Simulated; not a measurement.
A structure of (MgSe)6/(LiBr)6 rock salt (001) superlattice on BaO off equilibrium:

```yaml
crystal:
  lattice:
    - [3.94120, 0.00000, 0.00000]
    - [0.00000, 3.94120, 0.00000]
    - [0.00000, 0.00000, 32.42890]
  atoms:
    - { symbol: Mg, position: [0.00000, 0.00000, 0.00000] }
    - { symbol: Se, position: [0.50000, 0.50000, 0.00000] }
    - { symbol: Mg, position: [0.50000, 0.50000, 0.08333] }
    - { symbol: Se, position: [0.00000, 0.00000, 0.08333] }
    - { symbol: Mg, position: [0.00000, 0.00000, 0.16667] }
    - { symbol: Se, position: [0.50000, 0.50000, 0.16667] }
    - { symbol: Mg, position: [0.50000, 0.50000, 0.25000] }
    - { symbol: Se, position: [0.00000, 0.00000, 0.25000] }
    - { symbol: Mg, position: [0.00000, 0.00000, 0.33333] }
    - { symbol: Se, position: [0.50000, 0.50000, 0.33333] }
    - { symbol: Mg, position: [0.50000, 0.50000, 0.41667] }
    - { symbol: Se, position: [0.00000, 0.00000, 0.41667] }
    - { symbol: Li, position: [0.00000, 0.00000, 0.50000] }
    - { symbol: Br, position: [0.50000, 0.50000, 0.50000] }
    - { symbol: Li, position: [0.50000, 0.50000, 0.58333] }
    - { symbol: Br, position: [0.00000, 0.00000, 0.58333] }
    - { symbol: Li, position: [0.00000, 0.00000, 0.66667] }
    - { symbol: Br, position: [0.50000, 0.50000, 0.66667] }
    - { symbol: Li, position: [0.50000, 0.50000, 0.75000] }
    - { symbol: Br, position: [0.00000, 0.00000, 0.75000] }
    - { symbol: Li, position: [0.00000, 0.00000, 0.83333] }
    - { symbol: Br, position: [0.50000, 0.50000, 0.83333] }
    - { symbol: Li, position: [0.50000, 0.50000, 0.91667] }
    - { symbol: Br, position: [0.00000, 0.00000, 0.91667] }
```

Level of theory: PBE (plane waves to 420 eV, PAW). Scalar-relativistic, without spin–orbit coupling. Its k-point mesh 6×6×1, Fermi–Dirac width 0.01 eV.

Problem. What forces act on the atoms (eV/Å, in the order given), and what is the pressure?

Solution. 
| atom | Fx | Fy | Fz |
|---|---|---|---|
| Mg1 | 0.000 | 0.000 | 0.367 |
| Se2 | 0.000 | 0.000 | -0.263 |
| Mg3 | 0.000 | 0.000 | -0.042 |
| Se4 | 0.000 | 0.000 | -0.021 |
| Mg5 | 0.000 | 0.000 | 0.003 |
| Se6 | 0.000 | 0.000 | 0.003 |
| Mg7 | 0.000 | 0.000 | -0.003 |
| Se8 | 0.000 | 0.000 | -0.003 |
| Mg9 | 0.000 | 0.000 | 0.042 |
| Se10 | 0.000 | 0.000 | 0.021 |
| Mg11 | 0.000 | 0.000 | -0.367 |
| Se12 | 0.000 | 0.000 | 0.263 |
| Li13 | 0.000 | 0.000 | -0.200 |
| Br14 | 0.000 | 0.000 | 0.308 |
| Li15 | 0.000 | 0.000 | 0.026 |
| Br16 | 0.000 | 0.000 | 0.011 |
| Li17 | 0.000 | 0.000 | -0.001 |
| Br18 | 0.000 | 0.000 | -0.001 |
| Li19 | 0.000 | 0.000 | 0.001 |
| Br20 | 0.000 | 0.000 | 0.001 |
| Li21 | 0.000 | 0.000 | -0.026 |
| Br22 | 0.000 | 0.000 | -0.011 |
| Li23 | 0.000 | 0.000 | 0.200 |
| Br24 | 0.000 | 0.000 | -0.308 |

Pressure: -0.13 GPa.
